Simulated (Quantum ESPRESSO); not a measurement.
How a calculation on GaCuSe₂ (I-42d, 8 atoms in the cell) responds to its settings

```xyz
8
Lattice="-2.7504 2.7504 5.4541 2.7504 -2.7504 5.4541 2.7504 2.7504 -5.4541" Properties=species:S:1:pos:R:3 pbc="T T T"
Ga     2.7504     0.0000     2.7270
Ga     0.0000     0.0000     5.4541
Cu     0.0000     2.7504     2.7270
Cu     0.0000     0.0000     0.0000
Se     1.3752     1.3544    -1.3635
Se     1.3544     4.1256     1.3635
Se     1.3752     1.3960     4.0905
Se     1.3960    -1.3752     6.8176
```

Base run A: PBE, PSlibrary PAW (PBE) pseudopotentials run with Quantum ESPRESSO, self-consistent single point.

Its settings: ecutwfc = 70 Ry; ecutrho = 420 Ry; occupations = smearing; smearing = fd; degauss = 0.0099958 Ry; K_POINTS = automatic 3 3 3 0 0 0; conv_thr = 1e-11 Ry.

The starting cell comes from a database of computed structures (which also holds hypothetical and non-ambient phases and stackings), without a prior relaxation at this level. Its lattice was rescaled by a random factor within 2.5 % of one. Spin polarisation is off. In the base run, with a pressure of about 7 GPa the cell is away from its equilibrium volume at this level. The run gives no clean gap (levels at the Fermi energy touch, overlap or are partly filled at this smearing), which alone does not show that the compound is a metal. Without a gap this mesh is coarse (it stands for a supercell whose shortest vector is 17 Å).

ΔF is the free energy per atom less that of run A. 

Runs B, C sample the zone with one or two k-points, far too few for so small a cell.

Run A gave: pressure (GPa) 7.41; largest force (eV/Å) 0.216; k-points 6.

Runs:
- B: K_POINTS = automatic 1 1 1 0 0 0
- C: K_POINTS = automatic 1 1 1 1 1 1
- D: K_POINTS = automatic 2 2 2 0 0 0
- E: K_POINTS = automatic 2 2 2 1 1 1
- F: K_POINTS = automatic 3 3 3 1 1 1
- G: K_POINTS = automatic 4 4 4 1 1 1
- H: K_POINTS = automatic 3 3 3 0 0 1

Question: What does run E change against A?

Answer: The free energy goes down by 3.2 meV/atom, the pressure goes from 7.41 to 7.63 GPa, the largest force goes from 0.216 to 0.196 eV/Å and the levels on the mesh now lie 2.29 eV apart, where there was no clean gap. This is an artefact of the mesh, not the compound's gap: the shifted mesh leaves out Γ, where the band edges lie.

Question: What does run G change against A?

Answer: The free energy goes down by 5.1 meV/atom, the pressure hardly changes (7.41 to 7.36 GPa), the largest force goes from 0.216 to 0.229 eV/Å and the levels on the mesh now lie 1.32 eV apart, where there was no clean gap. This too is far above the true gap at this level, since the shifted mesh leaves out Γ, where the band edges lie.

```json
[
 {"run": "A", "ΔF (meV/atom)": "0.00", "pressure (GPa)": "7.41", "largest force (eV/Å)": "0.216", "k-points": "6"},
 {"run": "B", "ΔF (meV/atom)": "291.4", "pressure (GPa)": "10.03", "largest force (eV/Å)": "0.155", "k-points": "1"},
 {"run": "C", "ΔF (meV/atom)": "134.9", "pressure (GPa)": "9.85", "largest force (eV/Å)": "0.214", "k-points": "1"},
 {"run": "D", "ΔF (meV/atom)": "26.7", "pressure (GPa)": "7.63", "largest force (eV/Å)": "0.196", "k-points": "4"},
 {"run": "E", "ΔF (meV/atom)": "-3.2", "pressure (GPa)": "7.63", "largest force (eV/Å)": "0.196", "k-points": "3"},
 {"run": "F", "ΔF (meV/atom)": "-5.4", "pressure (GPa)": "7.38", "largest force (eV/Å)": "0.224", "k-points": "6"},
 {"run": "G", "ΔF (meV/atom)": "-5.1", "pressure (GPa)": "7.36", "largest force (eV/Å)": "0.229", "k-points": "11"},
 {"run": "H", "ΔF (meV/atom)": "-3.6", "pressure (GPa)": "7.35", "largest force (eV/Å)": "0.222", "k-points": "8"}
]
```
